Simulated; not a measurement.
```xyz
16
Lattice="0.0000 4.3015 4.3015 4.3388 -0.0051 4.3066 4.3388 4.3066 -0.0051" Properties=species:S:1:pos:R:3 pbc="T T T"
Al     0.0000     0.0000     0.0000
Ti     2.1694     2.1533    -0.0025
Ti     2.1694    -0.0026     2.1533
Al     4.3388     2.1507     2.1507
Ti     0.0000     2.1507     2.1507
Ti     2.1694     4.3040     2.1482
Ti     2.1694     2.1482     4.3041
Ti     4.3388     4.3015     4.3015
C      2.1586     2.1507     2.1507
C      4.3388     4.3075     2.1516
C      4.3388     2.1517     4.3075
C      6.4974     4.3015     4.3015
C      2.1802     4.3015     4.3015
C      4.3388     6.4513     4.2954
C      4.3388     4.2954     6.4512
C      6.5191     6.4522     6.4522
```

Calculation: r2SCAN (plane waves to 500 eV, PAW). No spin–orbit coupling; the runs are not spin-polarised. Its k-point mesh 6×6×6, Fermi–Dirac width 0.05 eV.

Q: Read off the relaxed cell above: what are the composition and order of this alloy cell, and its volume and bond lengths?

A: A 16-atom cell of (Ti,Al)C started in the rock salt structure, site fractions Ti 0.750, Al 0.250, short-range order -0.11 in the first shell of the mixed sites (0 is random, a negative value favours unlike neighbours), space group Cmmm at the end, an ordered arrangement that its symmetry holds.
The volume per atom comes out as 10.06 Å³ and the C–Ti bonds comes out as 2.157 Å on average, from 2.150 to 2.169 (36). The Al–C bonds comes out as 2.165 Å on average, from 2.157 to 2.180 (12). Each metal atom keeps six C neighbours and each C six metal neighbours, so the relaxed cell is still a slightly distorted rock salt.
